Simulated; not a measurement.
Consider this model of molten Si$_{20}$Al$_{32}$O$_{88}$. The frame is taken from the liquid, at a set temperature of 3000 K (mean kinetic temperature of the stretch 3050 K), run with the CHGNet potential and a short-range wall. O atoms were pushed apart under 1.9 Å during the dynamics, to hinder bonds among them. The volume is set by the preparation, not predicted. It is a model cell: composition and starting density were chosen by hand, and all elements were melted together. The stretch lasted under a few ps.

```xyz
140
Lattice="11.8072 0.0000 0.0000 0.0000 11.8072 0.0000 0.0000 0.0000 11.8072" Properties=species:S:1:pos:R:3 pbc="T T T"
Si     9.9785     7.8624     3.1698
Si     7.8111     6.0635     8.8413
Si     7.6964     2.9305     9.9971
Si    11.2678     0.1829     0.1732
Si     9.7589     8.0197     0.2456
Si     7.1397     9.2489     0.3280
Si     4.0783     2.4868     3.4209
Si    10.4701    10.7662     3.1163
Si     1.0989     4.1681     8.6265
Si     9.7453     9.6500     7.6214
Si     2.0241     7.3542     0.6985
Si     4.7712     4.5921     5.7568
Si     9.1336     4.9609     2.8468
Si     6.9993     3.4733     4.5443
Si     3.7914    11.4482     3.2948
Si     6.5761     0.3585     6.0599
Si    10.2219     3.1687     1.3251
Si     2.4370     9.4375     2.4207
Si     1.7841    10.2401     7.6890
Si     7.4018     8.9532     5.8385
Al     0.7891     7.7604     6.9679
Al     0.4992     4.9736     5.9993
Al     9.6895     7.1550     6.2058
Al     1.1124     7.3241     3.9589
Al     5.2337     6.2929     0.6109
Al     0.9685    10.5420     5.1913
Al     8.3043     9.2644     9.6358
Al     2.0874     2.1222    10.9742
Al     7.8628     2.6796     6.9400
Al     9.9399     4.6354     8.2651
Al     5.4860     0.7848     1.3489
Al     5.4715    10.4166    10.3334
Al     3.4271     5.7611     8.4143
Al    11.6234     5.8339    11.5504
Al     2.0436    10.7413    10.5738
Al     2.4581     4.7624     3.9016
Al     2.6811     7.9293     9.7020
Al    11.0309     9.9259    10.6947
Al     3.1443     0.3743     5.9546
Al     9.0554     0.8941     1.6699
Al     7.2420    10.5679     3.3142
Al     4.7512     7.3996     2.9060
Al     1.2808     1.7645     7.5592
Al     3.2750     5.0685    11.7000
Al     1.0864     3.3347     1.2870
Al     9.8739     0.5880     8.9470
Al    10.3043     2.9610     4.1750
Al     6.5731     6.5368     5.8475
Al     5.1656     1.3621    10.4853
Al     5.3478     7.8093     8.0122
Al     5.2436    10.5744     7.8008
Al    10.7085     1.6017     7.0462
O      8.1572     7.4171     5.1759
O      3.7969     3.8384     4.8566
O      7.3783    10.1605     1.4268
O      2.6331     3.6478     0.1853
O     11.1340     7.0604     3.8770
O      9.3486     2.0592     9.8651
O      2.7518     6.2716     3.5138
O      4.6869     2.0820     1.9919
O      5.6854     8.1506     0.4076
O     11.4682     4.0733     0.1242
O      8.9389    11.6101     3.1246
O      6.1906    10.4430     6.2968
O      5.0947     0.4436     5.9012
O      8.9993     6.6896     2.7950
O     11.3300     8.4509    11.5683
O      3.5300     1.1139     4.2782
O      0.8079     4.5050     4.3626
O      4.4147     4.7170     7.4567
O      7.5795     3.7107     8.4498
O      6.2601     6.1918     8.2534
O      5.6887    11.3128     0.1123
O      1.6805     2.6731     9.4307
O      5.2425    11.3877     2.9445
O      7.1347     1.2807     1.0965
O      3.5900    10.9212     7.5274
O      1.0900     6.0692     0.9992
O      5.5298     9.3152     8.9209
O      1.7787     5.4953     7.7764
O      5.5228     6.0329     2.2648
O     11.0145    11.7407     1.8951
O      6.9260     9.0443     4.0558
O     10.5530     1.5814     0.5449
O      3.4103     9.8095    10.4093
O      5.3839     5.8833     5.0221
O      1.2189     9.3842     6.2129
O      8.1516     8.1286    11.6405
O     11.3443     1.7314     5.2374
O     10.3389     4.5536     3.9050
O      0.7489     1.3075    11.5457
O      0.6326     3.2204     7.3850
O      4.3038     7.1240     8.8646
O      7.4469     2.1782     5.2153
O      2.8501     3.5201     2.7585
O     11.5551    11.1406     4.3186
O      0.5751    10.8438    11.4705
O      9.8102     8.6670     1.8128
O      7.8147     7.8762     8.8482
O     10.3711    11.5513     7.1263
O      1.0980    10.9044     9.0743
O      7.4190     0.3185     4.6136
O      2.5838    11.1599     2.0644
O     11.6023     4.9824     9.2615
O      2.7699     5.0618    10.0027
O      9.0431     4.4321     1.2754
O      8.9717     6.2387     7.5351
O      8.9904     5.1963     9.7369
O      2.5622     1.7341     6.4531
O      1.1773     8.6834     3.1452
O      9.2302     2.4494     3.0645
O      6.1782     2.8275    10.2594
O      5.7394     2.9292     3.7909
O     10.7892     8.5077     6.9463
O     10.1405     6.4101     0.1383
O      1.4247     6.7637     5.8428
O      2.8773    10.6580     4.6389
O      7.7506     4.5157     3.5791
O     11.6363     2.9318     2.4830
O      1.5234    11.6416     6.6799
O     11.3907     1.4029     8.7757
O      5.0228     4.9597    11.4592
O      1.6811     7.2385    10.7914
O     10.2608     8.8170     9.2081
O      6.3435     8.1384     6.6602
O     10.0373    11.2895    10.4976
O      5.1677     0.0778     9.3353
O      7.2234     0.9627     7.3649
O      7.2763    10.2548    10.6478
O      1.4944     8.4745     8.4400
O     10.9682     5.6764     6.7021
O      8.3795    10.2012     8.3559
O      6.9207     4.3383     5.9235
O      8.7673     9.5790     6.2318
O      1.8619     9.0049     0.7708
O     10.1054     9.4041     3.8710
O      3.4885     6.6913     0.7283
O      3.8635     8.8139     2.5978
O      9.6031     3.1780     7.0595
O      3.4808     1.1406    10.9781
```

Calculation: PBE, scalar-relativistic without spin-orbit coupling (plane waves to 420 eV, PAW). Sampling: the zone centre alone; Fermi-Dirac width 0.1 eV; no spin polarisation.

Problem. What static pressure (without the ions' kinetic part) does the frame have on this sampling and cutoff?

Solution. 67.2 kbar

Problem. Give the DFT forces beside those of the CHGNet potential, and the mean absolute difference of the components.

Solution. 
| atom | Fx | Fy | Fz | Fx CHGNet | Fy CHGNet | Fz CHGNet |
|---|---|---|---|---|---|---|
| Si1 | -0.27 | 1.87 | 0.79 | 0.12 | 1.74 | 0.85 |
| Si2 | 1.45 | 3.88 | -2.26 | 1.51 | 3.09 | -1.86 |
| Si3 | 4.67 | 0.58 | -4.26 | 5.29 | 0.66 | -3.60 |
| Si4 | 4.19 | 2.91 | -0.13 | 3.66 | 2.69 | -0.50 |
| Si5 | 2.61 | -3.88 | 2.27 | 2.80 | -3.36 | 2.04 |
| Si6 | -6.12 | -3.17 | -4.67 | -6.11 | -2.69 | -4.70 |
| Si7 | 1.23 | 2.26 | 0.05 | 1.31 | 1.80 | -0.02 |
| Si8 | -1.09 | 1.99 | 3.49 | -0.39 | 2.88 | 3.03 |
| Si9 | 1.30 | 1.03 | 4.34 | 1.19 | 0.94 | 4.04 |
| Si10 | 0.01 | 2.11 | -0.59 | 0.44 | 2.26 | 0.04 |
| Si11 | -1.49 | 1.17 | -4.06 | -1.44 | 1.06 | -3.60 |
| Si12 | 2.20 | 0.44 | 6.16 | 2.25 | 0.99 | 6.59 |
| Si13 | -1.75 | 2.75 | 2.01 | -1.34 | 2.60 | 1.53 |
| Si14 | -0.19 | 1.76 | -3.81 | -0.40 | 2.14 | -3.81 |
| Si15 | -7.06 | 1.36 | 3.62 | -7.75 | 0.85 | 3.85 |
| Si16 | 3.70 | -2.11 | -4.04 | 2.59 | -1.58 | -2.56 |
| Si17 | 3.51 | 1.30 | 0.34 | 3.08 | 0.96 | 0.27 |
| Si18 | -2.37 | 2.45 | -3.84 | -2.69 | 1.96 | -3.78 |
| Si19 | 1.58 | 2.01 | -0.14 | 1.16 | 1.88 | -0.19 |
| Si20 | -0.80 | 4.10 | -5.72 | -1.10 | 3.30 | -4.95 |
| Al21 | -2.62 | 1.77 | 1.77 | -2.56 | 1.96 | 2.13 |
| Al22 | 2.15 | 0.02 | -0.68 | 1.83 | 0.18 | -0.49 |
| Al23 | 0.93 | -1.57 | 0.99 | 0.88 | -1.23 | 0.93 |
| Al24 | 0.31 | -6.69 | 3.90 | 0.44 | -6.33 | 3.63 |
| Al25 | 3.13 | 2.74 | -0.25 | 2.75 | 2.29 | -0.73 |
| Al26 | 1.58 | 5.34 | -2.90 | 1.76 | 5.27 | -3.03 |
| Al27 | 0.18 | -2.91 | 2.90 | 0.27 | -2.83 | 2.45 |
| Al28 | 2.09 | 1.50 | -0.16 | 1.68 | 1.06 | 0.27 |
| Al29 | -1.24 | 0.22 | 0.58 | -0.97 | 0.29 | 1.02 |
| Al30 | 0.91 | 1.67 | -0.94 | 0.67 | 1.63 | -0.66 |
| Al31 | 2.84 | -2.67 | 0.11 | 2.77 | -2.52 | 0.05 |
| Al32 | -1.42 | 1.19 | 2.15 | -1.06 | 1.00 | 1.72 |
| Al33 | -1.11 | -5.60 | 1.38 | -1.52 | -4.67 | 1.32 |
| Al34 | 1.29 | -1.88 | -1.33 | 1.66 | -1.70 | -0.95 |
| Al35 | 0.41 | 2.05 | -0.06 | -0.13 | 2.15 | -0.02 |
| Al36 | -1.14 | -5.02 | 0.90 | -1.29 | -5.21 | 0.88 |
| Al37 | 1.99 | 3.17 | -0.81 | 2.33 | 2.65 | -1.01 |
| Al38 | 1.67 | -3.99 | -3.91 | 1.61 | -3.39 | -3.15 |
| Al39 | 5.00 | -4.04 | -0.81 | 4.70 | -4.44 | -0.94 |
| Al40 | -4.11 | 1.04 | 2.44 | -2.85 | 1.45 | 1.62 |
| Al41 | 0.31 | 3.05 | -0.46 | -0.01 | 2.31 | -0.62 |
| Al42 | -0.50 | -1.54 | 0.44 | -0.55 | -1.45 | 0.99 |
| Al43 | 3.52 | -4.80 | 1.83 | 2.61 | -5.10 | 2.70 |
| Al44 | 2.32 | 1.58 | -3.57 | 2.38 | 1.93 | -3.38 |
| Al45 | 0.76 | 1.09 | 0.31 | 1.12 | 0.87 | -0.51 |
| Al46 | -0.72 | -2.33 | 2.35 | -0.44 | -2.26 | 2.34 |
| Al47 | 5.79 | -4.92 | 3.30 | 5.51 | -4.42 | 3.29 |
| Al48 | 6.65 | -0.52 | 2.56 | 5.70 | 0.10 | 3.02 |
| Al49 | -0.61 | -1.06 | -0.14 | -0.37 | -0.49 | -0.10 |
| Al50 | 9.17 | 2.70 | -0.45 | 8.41 | 2.87 | -1.48 |
| Al51 | 0.23 | 3.90 | -0.75 | -0.08 | 3.06 | -0.43 |
| Al52 | 0.09 | 0.90 | -4.98 | 0.30 | 0.55 | -3.60 |
| O53 | -0.08 | -1.64 | 2.43 | -0.05 | -1.81 | 2.32 |
| O54 | -2.56 | -0.98 | -0.58 | -2.68 | -0.98 | -1.03 |
| O55 | 1.90 | 3.73 | 7.97 | 2.15 | 3.45 | 8.23 |
| O56 | -5.37 | -6.43 | 2.26 | -5.41 | -6.39 | 2.41 |
| O57 | 2.47 | -0.15 | 1.55 | 2.62 | -0.12 | 1.71 |
| O58 | -4.89 | 1.41 | 0.32 | -5.14 | 1.30 | 0.43 |
| O59 | 0.45 | 6.69 | -1.11 | 0.50 | 6.88 | -1.21 |
| O60 | -2.11 | -0.98 | -1.35 | -2.33 | -1.15 | -1.42 |
| O61 | 2.15 | 1.04 | -0.42 | 2.07 | 0.96 | -0.32 |
| O62 | 0.07 | -1.90 | 2.27 | 0.03 | -1.86 | 2.31 |
| O63 | 1.94 | -2.46 | -2.39 | 1.66 | -2.48 | -1.97 |
| O64 | 3.14 | -2.49 | 1.02 | 3.37 | -2.18 | 0.54 |
| O65 | -6.98 | 2.71 | 0.75 | -6.05 | 2.55 | 0.45 |
| O66 | -1.63 | -3.87 | -0.49 | -1.87 | -3.77 | -0.50 |
| O67 | -2.67 | 1.70 | -0.12 | -2.81 | 1.33 | -0.25 |
| O68 | -0.02 | 0.76 | -4.51 | -0.01 | 0.95 | -4.51 |
| O69 | 1.68 | 0.55 | 1.80 | 1.79 | 0.49 | 1.92 |
| O70 | 0.44 | -0.55 | -4.80 | 0.72 | -0.89 | -4.81 |
| O71 | 0.01 | -1.33 | 0.87 | -0.10 | -1.13 | -0.06 |
| O72 | 1.35 | -1.18 | -1.08 | 1.98 | -1.33 | -1.04 |
| O73 | -3.48 | 1.75 | -1.01 | -4.08 | 1.74 | -1.02 |
| O74 | -0.26 | 2.10 | -3.48 | -0.10 | 2.36 | -3.81 |
| O75 | 4.85 | -0.71 | -1.97 | 5.41 | -0.55 | -2.08 |
| O76 | 4.22 | 0.21 | 0.62 | 4.15 | 0.35 | 0.69 |
| O77 | -3.97 | -2.67 | -0.42 | -3.61 | -2.26 | -0.52 |
| O78 | -0.63 | -0.05 | 1.33 | -0.59 | 0.10 | 1.07 |
| O79 | -0.29 | -0.69 | -0.66 | -0.10 | -0.48 | -0.24 |
| O80 | -0.32 | -1.31 | -0.60 | -0.14 | -1.24 | -0.63 |
| O81 | 0.31 | 0.94 | 1.34 | 0.18 | 0.94 | 1.19 |
| O82 | 0.61 | -2.37 | -2.70 | 0.17 | -2.71 | -1.67 |
| O83 | -0.57 | 0.20 | 2.17 | -0.31 | 0.88 | 2.03 |
| O84 | -6.88 | 4.03 | 0.91 | -6.86 | 3.02 | 0.85 |
| O85 | 0.89 | -2.70 | -0.80 | 1.25 | -2.57 | -0.68 |
| O86 | -4.46 | 1.12 | -2.49 | -4.16 | 0.58 | -2.55 |
| O87 | 1.33 | -5.17 | 4.90 | 1.17 | -5.08 | 5.04 |
| O88 | 3.65 | -0.96 | -1.24 | 3.82 | -1.01 | -1.20 |
| O89 | -2.53 | 2.13 | 1.92 | -2.35 | 2.25 | 1.59 |
| O90 | -2.28 | 4.22 | -1.10 | -2.24 | 3.89 | -1.10 |
| O91 | -0.26 | -0.39 | 1.73 | -0.29 | -0.38 | 1.86 |
| O92 | -2.92 | 6.15 | -3.04 | -2.80 | 5.87 | -3.19 |
| O93 | -10.04 | -0.76 | 5.17 | -10.10 | -0.67 | 5.96 |
| O94 | 3.60 | 0.42 | 3.80 | 3.60 | 0.40 | 4.39 |
| O95 | -0.88 | -1.34 | -0.61 | -1.08 | -1.15 | -0.33 |
| O96 | -1.09 | 0.79 | -2.59 | -1.27 | 0.48 | -2.67 |
| O97 | -2.18 | -1.17 | 1.25 | -1.82 | -1.15 | 1.26 |
| O98 | 0.32 | 0.91 | -5.05 | 0.17 | 0.92 | -4.61 |
| O99 | -0.61 | -3.70 | 1.52 | -0.89 | -3.12 | 1.66 |
| O100 | -1.46 | -0.79 | 2.69 | -1.62 | -0.91 | 2.56 |
| O101 | 1.03 | -0.96 | -0.53 | 1.01 | -1.21 | -0.64 |
| O102 | -1.86 | -5.30 | 0.24 | -1.30 | -5.59 | -0.48 |
| O103 | 1.43 | -1.97 | 2.18 | 1.57 | -1.74 | 2.36 |
| O104 | -0.69 | -1.20 | 0.27 | -0.62 | -1.22 | 0.38 |
| O105 | 0.04 | 1.16 | -2.43 | -0.02 | 1.19 | -2.53 |
| O106 | 1.98 | -2.24 | 0.30 | 1.64 | -2.02 | 0.79 |
| O107 | -2.26 | -2.03 | 0.91 | -1.45 | -1.95 | 0.12 |
| O108 | -2.15 | 0.24 | 0.43 | -2.38 | 0.73 | 0.03 |
| O109 | -0.56 | 6.97 | 2.71 | -0.79 | 6.38 | 2.50 |
| O110 | 1.36 | 4.86 | -1.25 | 1.46 | 5.16 | -1.14 |
| O111 | -1.56 | -2.69 | -6.23 | -1.57 | -2.36 | -5.98 |
| O112 | -2.11 | -2.16 | 1.63 | -2.59 | -2.80 | 1.69 |
| O113 | -3.19 | 0.44 | 0.07 | -2.89 | 0.75 | 0.19 |
| O114 | 0.64 | -2.08 | -1.57 | 0.56 | -2.09 | -2.00 |
| O115 | -2.53 | 2.19 | 0.36 | -2.91 | 2.45 | 0.48 |
| O116 | 0.28 | -0.59 | -4.25 | 0.27 | -0.97 | -4.45 |
| O117 | 0.32 | 0.26 | -1.37 | 0.13 | 0.38 | -1.34 |
| O118 | 0.00 | 0.53 | -0.13 | 0.26 | 0.20 | -0.23 |
| O119 | -0.82 | 0.29 | -2.62 | -0.90 | 0.21 | -2.19 |
| O120 | -3.22 | -2.12 | 0.21 | -2.84 | -1.66 | 0.15 |
| O121 | 0.93 | 0.43 | -3.13 | 1.30 | 0.42 | -3.90 |
| O122 | -0.13 | -0.05 | -0.22 | -0.15 | 0.16 | -0.09 |
| O123 | -1.19 | -0.35 | 2.49 | -0.90 | -0.62 | 2.04 |
| O124 | -0.36 | 3.28 | 1.31 | -0.62 | 3.32 | 1.29 |
| O125 | -3.06 | -2.99 | -0.52 | -2.06 | -2.51 | -0.66 |
| O126 | 0.67 | 1.82 | 2.22 | 0.60 | 2.27 | 1.62 |
| O127 | 1.51 | -1.56 | -1.67 | 1.72 | -1.50 | -1.63 |
| O128 | 2.03 | 2.09 | 2.05 | 1.68 | 1.62 | 1.26 |
| O129 | -0.10 | -2.45 | 1.60 | 0.04 | -2.79 | 1.32 |
| O130 | 2.04 | 0.62 | -0.55 | 1.81 | 0.49 | -0.54 |
| O131 | -1.07 | 1.01 | -0.07 | -1.22 | 0.82 | -0.09 |
| O132 | 1.04 | 4.92 | -2.10 | 1.29 | 4.52 | -2.07 |
| O133 | -2.21 | 1.78 | 2.43 | -2.06 | 1.69 | 2.36 |
| O134 | 1.90 | -0.32 | -0.35 | 1.74 | -0.26 | -0.72 |
| O135 | 1.71 | -1.35 | 3.19 | 1.81 | -1.16 | 2.71 |
| O136 | -1.13 | -2.95 | 1.08 | -1.22 | -3.10 | 0.69 |
| O137 | -0.30 | 0.12 | 0.46 | -0.41 | 0.21 | 0.54 |
| O138 | 1.17 | -0.18 | 1.09 | 1.04 | -0.24 | 0.85 |
| O139 | 0.88 | -1.13 | 0.45 | 0.86 | -1.01 | 0.10 |
| O140 | 0.41 | -0.37 | 0.04 | 0.46 | -0.24 | 0.23 |
(forces in eV/Å)
Mean absolute difference 0.270 eV/Å against an r.m.s. DFT component of 2.58 eV/Å.
